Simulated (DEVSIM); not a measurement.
Structure: Ru/ZrO2/SiO2/p-Si capacitor, at 300 K.

```tsv
layer (left to right)	material	thickness (nm)	Na (cm⁻³)
1	ZrO2	19.0	-
2	SiO2	0.980	-
3	Si	8300	4.8e15
```

Metal gate on the left, work function 4.7 eV. Fixed charge at the semiconductor interface -4.2e10 cm⁻² (in units of +e); no interface traps.

The device is made up for the run: typed textbook-type constants, with dimensions and the other settings drawn at random. Values at 300 K.

```csv
parameter,ZrO2,SiO2,Si
gap (eV),5.7,9,1.124
affinity (eV),2.6,0.9,4.05
permittivity,25,3.9,11.7
Nc (cm⁻³),-,-,2.86e19
Nv (cm⁻³),-,-,3.1e19
```

DEVSIM, 1D Poisson equation in equilibrium, Boltzmann statistics, complete ionisation; no quantum confinement or tunnelling. Metal contacts follow the ideal Schottky-Mott rule: no Fermi-level pinning, no interface dipoles.

The substrate doping was swept, all else fixed.

| substrate doping (cm^-3) | threshold voltage (band bending 2φF) (V) | minimum of the low-frequency capacitance (μF/cm²) | flat-band voltage (V) |
|---|---|---|---|
| 2.4e14 | 0.36 | 0.00736 | -0.16 |
| 4.8e14 | 0.38 | 0.00973 | -0.18 |
| 9.6e14 | 0.41 | 0.0132 | -0.20 |
| 2.4e15 | 0.44 | 0.0201 | -0.22 |
| 4.8e15 | 0.47 | 0.0273 | -0.24 |
| 9.6e15 | [?] | [?] | -0.26 |

Q: What belongs in the gaps?

A: 
- 9.6e15, threshold voltage (band bending 2φF) (V): 0.51
- 9.6e15, minimum of the low-frequency capacitance (μF/cm²): 0.0362
